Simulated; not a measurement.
Step 2 of the relaxation of Bi on the Ca site in rock-salt CaO, charge +1: positions (Å) and forces (eV/Å). Level of theory: PBE, PAW (plane waves to 420 eV). 2×2×2 shifted k-points, no spin polarisation. The relaxation began from host sites, with small random moves.

```
64
Lattice="9.6625 0.0000 0.0000 0.0000 9.6625 0.0000 0.0000 0.0000 9.6625" Properties=species:S:1:pos:R:3:forces:R:3 pbc="T T T"
Bi    -0.0588     0.0352    -0.1080    0.8484   -0.4010    1.3835
Ca    -0.0256     2.4442     2.5088    0.4474   -0.3948   -0.7431
Ca     2.5042     0.0112     2.5400   -1.0568   -0.1063   -1.0394
Ca     2.5031     2.4592    -0.0448   -0.5932   -0.5261    0.4986
O      0.0165    -0.0261     2.3814   -0.3213    0.2019    0.3559
O      0.0721     2.4387     0.0460   -0.3916    0.2224   -0.3676
O      2.3922    -0.0153     0.0391    0.3038    0.1151   -0.3945
O      2.3806     2.3856     2.3789    0.4241    0.3357    0.3459
Ca    -0.0106     0.0162     4.8029    0.2210   -0.1531    0.0700
Ca     0.0092     2.4670     7.2655   -0.0756   -0.1388   -0.3782
Ca     2.4576     0.0144     7.2350   -0.0531   -0.1735   -0.0756
Ca     2.4229     2.4469     4.8234   -0.1033   -0.1996    0.1104
O     -0.0060    -0.0219     7.1997   -0.0276    0.1068   -0.0551
O     -0.0002     2.4092     4.8964   -0.0237    0.1992   -0.3755
O      2.4023     0.0104     4.8788    0.2887    0.0124   -0.2546
O      2.4122     2.4052     7.2365    0.1270    0.2340    0.0676
Ca     0.0102     4.8609    -0.0207   -0.1211   -0.1428    0.0919
Ca    -0.0271     7.1262     2.4764    0.3475    1.1263   -0.4853
Ca     2.4380     4.8332     2.3911   -0.2293   -0.1588    0.1154
Ca     2.4542     7.1701    -0.0229   -0.4486    0.8710    0.2356
O      0.0076     4.7866     2.3859   -0.1137    0.2211    0.2575
O     -0.0101     7.2748     0.0465   -0.0670   -0.3795   -0.3417
O      2.3906     4.8154    -0.0207    0.3324    0.1163   -0.0151
O      2.3566     7.2783     2.3928    0.5396   -0.4652    0.2444
Ca     0.0044     4.8364     4.7990    0.0313   -0.1064    0.4341
Ca     0.0050     7.2161     7.1991   -0.0105    0.0541    0.1608
Ca     2.4258     4.8370     7.2346   -0.1522    0.0302   -0.1757
Ca     2.4426     7.2315     4.8173   -0.2860    0.2314    0.1511
O     -0.0078     4.8296     7.2341    0.1071    0.0187    0.0292
O      0.0198     7.2794     4.8560   -0.1935   -0.3721   -0.1709
O      2.4166     4.8381     4.8144    0.0690    0.0077   -0.0131
O      2.4087     7.2811     7.2431    0.1192   -0.3677    0.0075
Ca     4.8160    -0.0138     0.0021   -0.0457    0.1823   -0.2163
Ca     4.8270     2.4188     2.4058    0.0177    0.0098   -0.0827
Ca     7.2208     0.0011     2.4317    0.4012   -0.0228   -0.1989
Ca     7.2415     2.4790     0.0070   -0.0598   -0.2816   -0.1117
O      4.8263     0.0068     2.3761    0.1926   -0.0850    0.3492
O      4.8859     2.3880    -0.0237   -0.2926    0.3778    0.1019
O      7.2241     0.0502     0.0040   -0.1818   -0.2535   -0.0461
O      7.2550     2.4137     2.3931   -0.1154    0.1106    0.1981
Ca     4.8550     0.0012     4.7851   -0.1185    0.0942    0.5377
Ca     4.8246     2.4440     7.2199    0.2547   -0.4340    0.0578
Ca     7.2153    -0.0341     7.1831   -0.0901    0.3375    0.2303
Ca     7.2365     2.4248     4.7945    0.0987   -0.0841    0.4001
O      4.8387     0.0057     7.2466    0.0009   -0.0928   -0.1500
O      4.8273     2.4135     4.8157    0.0629    0.0769   -0.0863
O      7.2750     0.0086     4.8312   -0.2974   -0.0951   -0.1851
O      7.2659     2.3571     7.2520   -0.0617    0.3868   -0.0404
Ca     4.8074     4.8292     0.0017    0.3398   -0.0048   -0.1208
Ca     4.8209     7.2503     2.4101   -0.0378   -0.0246   -0.0302
Ca     7.2435     4.8464     2.4092   -0.0778   -0.1393   -0.0728
Ca     7.1757     7.2227     0.0205    0.4556    0.0905   -0.2158
O      4.8322     4.8291     2.4027   -0.0241    0.0765   -0.0438
O      4.8131     7.2608    -0.0181    0.0672   -0.2513    0.1534
O      7.2561     4.8665    -0.0201   -0.1503   -0.1658    0.1505
O      7.2519     7.2682     2.4152   -0.2507   -0.2298    0.1124
Ca     4.8391     4.8378     4.8210   -0.0514   -0.0647   -0.0577
Ca     4.8425     7.2286     7.2228   -0.1010    0.2549    0.1241
Ca     7.2231     4.8012     7.2257    0.2668    0.1611    0.1280
Ca     7.2357     7.2394     4.8349    0.1675    0.0531    0.0243
O      4.8317     4.8369     7.2419   -0.0713   -0.0424   -0.0306
O      4.8372     7.2620     4.8260    0.0654   -0.0834   -0.1240
O      7.2625     4.8301     4.8247   -0.1085    0.0610   -0.1159
O      7.2679     7.2255     7.2915   -0.1934    0.0637   -0.3133
```

The cell's energy here lies 0.66 eV above the relaxed end, reached after 5 steps.
